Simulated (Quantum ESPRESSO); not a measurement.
A self-consistent single point of NiS (R3m, 6 atoms in the cell) with Quantum ESPRESSO

Method of the run: LDA (PZ), PSlibrary ultrasoft (LDA) pseudopotentials (plane waves; Quantum ESPRESSO 7.5).

Input as run:

```fortran
&CONTROL
  calculation = 'scf'
  prefix = 'scf'
  outdir = './work'
  pseudo_dir = './'
  tprnfor = .true.
  tstress = .true.
/
&SYSTEM
  ibrav = 5
  celldm(1) = 10.6350793377
  celldm(4) = -0.447774762709
  nat = 6
  ntyp = 2
  ecutwfc = 50
  ecutrho = 300
  occupations = 'smearing'
  smearing = 'fd'
  degauss = 0.0099958
/
&ELECTRONS
  conv_thr = 1.0d-10
  mixing_beta = 0.3
/
ATOMIC_SPECIES
Ni    58.6934  Ni.pz-n-rrkjus_psl.1.0.0.UPF
S     32.0600  S.pz-n-rrkjus_psl.1.0.0.UPF
ATOMIC_POSITIONS {crystal}
Ni    0.6596400000    0.3968900000    0.3968900000
Ni    0.3968900000    0.6596400000    0.3968900000
Ni    0.3968900000    0.3968900000    0.6596400000
S     0.7834900000    0.1192650000    0.1192650000
S     0.1192650000    0.7834900000    0.1192650000
S     0.1192650000    0.1192650000    0.7834900000
K_POINTS {automatic}
7 7 7  0 0 0
```

Output (repeated stretches shortened):

```
     file Ni.pz-n-rrkjus_psl.1.0.0.UPF: wavefunction(s)  3D renormalized
     G-vector sticks info
     --------------------
     sticks:   dense  smooth     PW     G-vecs:    dense   smooth      PW
     Sum        2415    1601    575                49391    26883    5687

     bravais-lattice index     =            5
     lattice parameter (alat)  =      10.6351  a.u.
     unit-cell volume          =     562.8315 (a.u.)^3
     number of atoms/cell      =            6
     number of atomic types    =            2
     number of electrons       =        48.00
     number of Kohn-Sham states=           29
     kinetic-energy cutoff     =      50.0000  Ry
     charge density cutoff     =     300.0000  Ry
     scf convergence threshold =      1.0E-10
     mixing beta               =       0.3000
     number of iterations used =            8  plain     mixing
     Exchange-correlation= LDA
                           (   1   1   0   0   0   0   0)

     crystal axes: (cart. coord. in units of alat)
               a(1) = (   0.850816  -0.491219   0.186593 )
               a(2) = (   0.000000   0.982437   0.186593 )
               a(3) = (  -0.850816  -0.491219   0.186593 )

     reciprocal axes: (cart. coord. in units 2 pi/alat)
               b(1) = (  0.587671 -0.339292  1.786422 )
               b(2) = (  0.000000  0.678584  1.786422 )
               b(3) = ( -0.587671 -0.339292  1.786422 )

     ./Ni.pz-n-rrkjus_psl.1.0.0.UPF
     Pseudo is Ultrasoft + core correction, Zval = 10.0
     Using radial grid of 1195 points,  6 beta functions with:
     Q(r) pseudized with 0 coefficients

     ./S.pz-n-rrkjus_psl.1.0.0.UPF
     Pseudo is Ultrasoft + core correction, Zval =  6.0
     Using radial grid of 1151 points,  6 beta functions with:
     Q(r) pseudized with 0 coefficients

     atomic species   valence    mass     pseudopotential
     Ni               10.00    58.69340     Ni( 1.00)
     S                 6.00    32.06000     S ( 1.00)

      6 Sym. Ops. (no inversion) found

   Cartesian axes

     site n.     atom                  positions (alat units)
         1        Ni     tau(   1) = (   0.2235518  -0.1290677   0.2711975  )
         2        Ni     tau(   2) = (   0.0000000   0.2581354   0.2711975  )
         3        Ni     tau(   3) = (  -0.2235518  -0.1290677   0.2711975  )
         4        S      tau(   4) = (   0.5651331  -0.3262797   0.1907014  )
         5        S      tau(   5) = (   0.0000000   0.6525595   0.1907014  )
         6        S      tau(   6) = (  -0.5651331  -0.3262797   0.1907014  )

     number of k points=    44  Fermi-Dirac smearing, width (Ry)=  0.0100
                       cart. coord. in units 2pi/alat
        k(    1) = (   0.0000000   0.0000000   0.0000000), wk =   0.0058309
        k(    2) = (  -0.0839530  -0.0484703   0.2552032), wk =   0.0349854
        k(    3) = (  -0.1679061  -0.0969406   0.5104064), wk =   0.0349854
   [... 41 lines left out ...]

     Dense  grid:    49391 G-vectors     FFT dimensions: (  60,  60,  60)

     Smooth grid:    26883 G-vectors     FFT dimensions: (  48,  48,  48)

     Initial potential from superposition of free atoms

     starting charge      47.9993, renormalised to      48.0000

     Self-consistent Calculation

     iteration #  1     ecut=    50.00 Ry     beta= 0.30
     Davidson diagonalization with overlap
     ethr =  1.00E-02,  avg # of iterations =  3.0

     total energy              =    -363.27019272 Ry
     estimated scf accuracy    <       1.10198696 Ry

     iteration #  2     ecut=    50.00 Ry     beta= 0.30
     Davidson diagonalization with overlap
     ethr =  2.30E-03,  avg # of iterations =  2.7

     total energy              =    -363.58814789 Ry
     estimated scf accuracy    <       1.22974978 Ry

     iteration #  3     ecut=    50.00 Ry     beta= 0.30
     Davidson diagonalization with overlap
     ethr =  2.30E-03,  avg # of iterations =  1.0

     total energy              =    -363.67723304 Ry
     estimated scf accuracy    <       0.05547234 Ry

   [... 10 blocks of this kind left out ...]

     iteration # 14     ecut=    50.00 Ry     beta= 0.30
     Davidson diagonalization with overlap
     ethr =  1.18E-11,  avg # of iterations =  2.1

     total energy              =    -363.70223448 Ry
     estimated scf accuracy    <          1.2E-09 Ry

     iteration # 15     ecut=    50.00 Ry     beta= 0.30
     Davidson diagonalization with overlap
     ethr =  2.53E-12,  avg # of iterations =  3.8

     End of self-consistent calculation

          k = 0.0000 0.0000 0.0000 (  3389 PWs)   bands (ev):

    -5.2643  -3.1664  -3.1664   3.8718   3.8731   3.8731   4.9410   6.2368
     6.2368   6.5440   6.5440   6.7250   6.9925   7.8178   8.1584   8.1584
     8.1610   8.5656   8.5656   8.8322   8.8322   9.4502  10.1409  11.1176
    11.1176  11.3145  11.3145  14.1948  16.7951

          k =-0.0840-0.0485 0.2552 (  3356 PWs)   bands (ev):

    -5.0175  -3.0821  -3.0613   3.7479   4.0036   4.3894   5.1673   5.7905
     5.8343   6.1074   6.4396   6.5610   7.0458   7.8240   8.1788   8.2839
     8.3509   8.5001   8.5051   8.8215   8.8818   9.5770   9.6327  10.2058
    10.2264  11.4861  11.5501  15.3270  16.5451

   [... 42 blocks of this kind left out ...]

     the Fermi energy is    10.3527 ev

!    total energy              =    -363.70223448 Ry
     estimated scf accuracy    <          2.1E-11 Ry
     smearing contrib. (-TS)   =      -0.01544126 Ry
     internal energy E=F+TS    =    -363.68679322 Ry

     The total energy is F=E-TS. E is the sum of the following terms:
     one-electron contribution =     -80.13925767 Ry
     hartree contribution      =      92.62092696 Ry
     xc contribution           =    -138.46424128 Ry
     ewald contribution        =    -237.70422123 Ry

     convergence has been achieved in  15 iterations

     Forces acting on atoms (cartesian axes, Ry/au):

     atom    1 type  1   force =    -0.00146226    0.00084424   -0.00485354
     atom    2 type  1   force =     0.00000000   -0.00168847   -0.00485354
     atom    3 type  1   force =     0.00146226    0.00084424   -0.00485354
     atom    4 type  2   force =     0.00329340   -0.00190145    0.00485354
     atom    5 type  2   force =     0.00000000    0.00380289    0.00485354
     atom    6 type  2   force =    -0.00329340   -0.00190145    0.00485354

     Total force =     0.013903     Total SCF correction =     0.000008

          total   stress  (Ry/bohr**3)                   (kbar)     P=     -107.12
  -0.00072513   0.00000000   0.00000000         -106.67        0.00        0.00
   0.00000000  -0.00072513  -0.00000000            0.00     -106.67       -0.00
   0.00000000  -0.00000000  -0.00073435            0.00       -0.00     -108.03

   JOB DONE.
```

The run converged in 15 iterations.

The starting cell comes from a database of computed structures (which also holds hypothetical and non-ambient phases and stackings), without a prior relaxation at this level. Its lattice was rescaled by a random factor within 2.5 % of one. Spin polarisation is off, so a magnetic state, if there is one, cannot be reached. With a pressure of about -11 GPa the cell is away from its equilibrium volume at this level.

Cost on one core of a shared machine: roughly 4 min.
